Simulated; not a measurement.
MgSe: energy against volume

MgSe (rock salt, Fm-3m, 20.888 Å³/atom and stress up to 0.01 GPa in the relaxed cell, cube axes along x, y and z) under an equal strain ε along all three axes. PBE in a plane-wave DFT program (PAW, default set), 420 eV, 10×10×10 Γ-centred mesh, Fermi-Dirac smearing 0.05 eV; ions are relaxed, or left where forces stay under 0.02 eV/Å, within the symmetry of each cell.

Here V stands for volume and E for E less E0.

| volume (Å³/atom) | E less E0 (meV/atom) | pressure (GPa) |
|---|---|---|
| 19.6598 | 15.22 | 4.17 |
| 19.9623 | 8.44 | 3.03 |
| 20.2678 | 3.70 | 1.95 |
| 20.5765 | 0.92 | 0.95 |
| 20.8882 | 0.00 | 0.01 |
| 21.2031 | 0.86 | -0.87 |
| 21.5212 | 3.42 | -1.70 |
| 21.8424 | 7.60 | -2.46 |
| 22.1668 | 13.33 | -3.18 |
| 22.8251 | ? | ? |

Fit E of the 9 rows that show it with the third-order Birch-Murnaghan form, a cubic in V^(-2/3). With u = V^(-2/3) - 0.132, the rows have u = 0.005282, 0.003892, 0.002523, 0.001174, -0.000154, -0.001463, -0.002752, -0.004023, -0.005274. Least squares gives E = 0.013 + 169.7·u + 511905·u² + 191197·u³. Residuals (row less fit): 0.001, 0.001, -0.003, 0.002, 0.001, 0.000, 0.001, -0.003, 0.001; standard error 0.002 (degrees of freedom: 5). Its minimum lies at u = -0.000166, so V0 = (0.131834)^(-3/2) = 20.89. There d²E/du² = 1024000 and d³E/du³ = 1147000, so B0 = (4/9) × 20.89^(-7/3) × 1024000 × 0.160218 = 60.6 GPa (the last factor turns the table's units into GPa), and B0' = 4 + (2/3) × 0.131834 × (1147000)/1024000 = 4.1. B0' rests on the cubic coefficient alone.

Task: Predict the withheld E at V = 22.8251 from the fit, and compare with the calculation.

Result: u = -0.007723, so E = 0.013 + 169.7 × (-0.007723) + 511905 × (-0.007723)² + 191197 × (-0.007723)³ = 29.147 meV/atom. The calculation gives 29.12 meV/atom, 0.027 meV/atom below the prediction (0.1 % of the range of E in the table). The row lies outside the fitted rows, so this is an extrapolation. The scatter of the fitted rows lies at the last printed digit.

Other structures, which can take over under pressure, weren't tried. The same form fitted to the pressure column gives B0' = 4.1; series where the two differ by over 0.4 aren't shown. Rows are the converged runs of the series near zero and its far end, less any whose ions stayed unrelaxed beside relaxed ones; series whose fitted rows scatter by over a few per cent of the range, as at a crossing or softening among them, aren't shown in this form.
